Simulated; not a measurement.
Surface: Mo(110), 3x3 cell, 3 layers, lowest layer fixed; cell 9.4 x 8.1 Å at 55°; about 4 Å thick over the host's atoms, 9 atoms held. These are PBE-D3(BJ) (plane waves to 420 eV, PAW) values and carry that method's errors. Sampling: 4x4x1 k points. The slab states were run without spin polarisation. No Hubbard U. Slab thickness, cell and mesh are as stated and are not converged limits. Energies are static: no zero-point or thermal part. Each state was relaxed from one prepared geometry.

One SiH3 a cell is brought to Mo(110). Relaxed result near the molecule:

| atom | x (Å) | y (Å) | z (Å) |
|---|---|---|---|
| Mo(0) | 4.709 | 6.708 | 5.419 |
| Mo(6) | 3.096 | 4.397 | 5.336 |
| Mo(15) | 6.296 | 4.414 | 5.307 |
| Mo(18) | 1.566 | 6.674 | 5.305 |
| Si(a0) | 4.707 | 4.874 | 7.193 |
| H(a1) | 4.833 | 4.718 | 8.674 |
| H(a2) | 3.028 | 4.544 | 7.163 |
| H(a3) | 4.552 | 6.604 | 7.243 |

**Question.** What is the energy change on arrival against the free SiH3 and the slab before, and how much of it is dispersion?

**Answer.** -4.33 eV (negative: bound); the D3 term gives -0.61 eV of it, the free SiH3 being spin-polarised. Bonds to the surface: Mo(0)-Si(a0) 2.55 Å, Mo(0)-H(a3) 1.83 Å, Mo(6)-Si(a0) 2.50 Å, Mo(6)-H(a2) 1.83 Å, Mo(15)-Si(a0) 2.51 Å. A bond of the molecule or of the site has already stretched, broken or formed on arrival.
